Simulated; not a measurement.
End structure of the (113) surface of silicon (in the relaxation 3 C–Si bonds formed), 1 pair of surface atoms bonded, C on one of 4 surface atoms, no caps (bottom of the slab: built like the top, H on every dangling bond, free):

```
CELL_PARAMETERS angstrom
      7.73575     0.00000     0.00000
      1.93394     6.41414     0.00000
      0.00000     0.00000    31.50000
ATOMIC_POSITIONS crystal
  Si 0.08949 0.01042 0.30550
  Si 0.40372 0.00543 0.30496
  Si 0.40136 0.35660 0.31473
  Si 0.91877 0.36308 0.31512
  Si 0.13480 0.46819 0.35512
  Si 0.63751 0.44358 0.35159
  Si 0.53941 0.81037 0.36529
  Si 0.05038 0.82782 0.36746
  Si 0.27648 0.90742 0.40829
  Si 0.76893 0.91130 0.40331
  Si 0.67996 0.27266 0.41807
  Si 0.18247 0.27403 0.41935
  Si 0.40980 0.36439 0.45825
  Si 0.90710 0.36331 0.45779
  Si 0.81706 0.72926 0.46975
  Si 0.31881 0.72555 0.47263
  Si 0.54545 0.81818 0.51038
  Si 0.04545 0.81818 0.51038
  Si 0.95455 0.18182 0.52347
  Si 0.45455 0.18182 0.52347
  Si 0.68218 0.27230 0.56386
  Si 0.18051 0.27201 0.56192
  Si 0.09236 0.63547 0.57545
  Si 0.59692 0.63739 0.57571
  Si 0.82186 0.73376 0.61553
  Si 0.32506 0.71747 0.61424
  Si 0.22438 0.08350 0.62664
  Si 0.72276 0.09907 0.63123
  Si 0.95339 0.19974 0.66911
  Si 0.44373 0.16427 0.66938
  Si 0.34532 0.52773 0.68019
  Si 0.90528 0.56860 0.68229
  C  0.10605 0.65955 0.69971
  Si 0.57986 0.67216 0.70525
  Si 0.40276 0.98014 0.73226
  Si 0.12545 0.91700 0.70949
  H  0.04228 0.91640 0.26536
  H  0.49137 0.91581 0.26387
  H  0.37205 0.46901 0.27276
  H  0.89110 0.47695 0.27334
```

Set-up: 40 atoms, 15.3 Å thick at the start with caps and adatoms; mesh 4x5x1; 0.025 eV smearing; dipole correction on; 4 atoms held, the rest relaxed; no symmetry held; no spin, no spin-orbit, no U. In PBE it is, or lies within 0.01 eV a 1x1 cell of, the lowest of the 2 structures of its composition computed so far; subsurface sites and larger cells were not tried.

**Question.** What is the computed gap of the slab on its k-mesh (PBE)?

**Answer.** 0.56 eV

**Question.** Estimate the highest filled level below the top vacuum level that PBE returns for this input.

**Answer.** 4.98 eV
